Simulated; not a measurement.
Au: response to strain

The parent structure is Au in the fcc (Cu type) structure (space group Fm-3m, No. 225; a = 4.125 Å; relaxed with 0.1 eV smearing). Axes: x, y, z lie along the cube axes.

Strains are applied to the cell and any free atomic positions relax; under biaxial strain the out-of-plane vector relaxes too.

Level of theory: r2SCAN (PAW; 500 eV plane waves; scalar-relativistic without spin-orbit coupling).

Notes on the quantities. energy relative to the base: free energy F; pressure: mean of the normal stresses, compression positive.

| variant | ratio −ε⊥/ε∥ | energy relative to the base | pressure |
|---|---|---|---|
| base | – | 0 meV/atom | 0.0 GPa |
| biaxial strain −2.50 %, plane normal [111], relaxed out of plane | 1.52 | +9.8 meV/atom | 2.9 GPa |
| biaxial strain −2.08 %, plane normal [111], relaxed out of plane | 1.53 | +6.3 meV/atom | 2.2 GPa |
| biaxial strain −1.67 %, plane normal [111], relaxed out of plane | 1.55 | +3.8 meV/atom | 1.6 GPa |
| biaxial strain −1.25 %, plane normal [111], relaxed out of plane | 1.57 | +1.9 meV/atom | 1.1 GPa |
| biaxial strain −0.83 %, plane normal [111], relaxed out of plane | 1.59 | +0.8 meV/atom | 0.6 GPa |
| biaxial strain −0.42 %, plane normal [111], relaxed out of plane | – | +0.2 meV/atom | 0.3 GPa |

No phonon test of stability was made.
